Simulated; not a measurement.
Start from a 12-atom supercell of SiO₂ in the rutile structure (space group P4_2/mnm, No. 136; a = 4.2362 Å, c = 2.6905 Å) at its relaxed geometry.

Level of theory: DFT with PBE, PAW potentials and a 420 eV plane-wave cutoff, scalar-relativistic without spin-orbit coupling.

For the base:

```
Item        Value
--------  -------
Pressure  0.0 GPa
```

One thing is altered: one O atom is replaced by Se, atoms relaxed at fixed cell, starting from a slightly rattled geometry.

Tabulated Pauling electronegativity and covalent radius: O 3.44, 0.66 Å; Se 2.55, 1.20 Å.

Question: How does this affect the shift of the substituted atom off its lattice site?

Answer: The shift of the substituted atom off its lattice site comes out as 0.57 Å.

Question: Estimate the effect on the pressure.

Answer: The pressure goes from zero to 55.0 GPa.

Question: Predict the new largest displacement of a host atom from its site in the perfect cell.

Answer: The largest displacement of a host atom from its site in the perfect cell amounts to 0.23 Å.

The magnetic state is the one reached from the starting moments; the real material's order can differ, and small cells can't hold many antiferromagnetic ones. In so small a cell the defect repeats every few ångströms: this is an ordered compound, not a dilute defect. Seeded moments were not kept for Se on a O site. The defect cell is spin-polarised and ends with 0.0 μB.
